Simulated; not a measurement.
Surface energy of the (11-21) surface of hexagonal (lonsdaleite) Ge in its 1x1 cell, outermost plane spacing 0.24 Å in the ideal cut, worked from total energies, which count from the potentials' own zero.

Method: PBE (plane waves to 420 eV, PAW).

Slab: 24 atoms, 10.9 Å thick at the start; k 4x4x1, smearing 0.025 eV, dipole-corrected; all atoms relaxed; start symmetry kept, larger cells not searched; no spin (no spin-polarised run to compare, though such a face may carry moments), no spin-orbit, no U. The slab shows no gap over 0.04 eV on its mesh.

```tsv
quantity	value
slab, Ge24	-103072.8517 eV
bulk cell, Ge4, on the slab's in-plane mesh	-17179.8598 eV
area of one face	49.164 Å²
```

What surface energy follows, as the mean over the slab's two faces?

the slab holds N = 6 bulk cells, so E(slab) − N·E(bulk) = 6.307 eV. Divided by 2A = 98.33 Å² this is 64.1 meV/Å², and with 1 eV/Å² = 16.02 J/m², γ = 1.03 J/m².
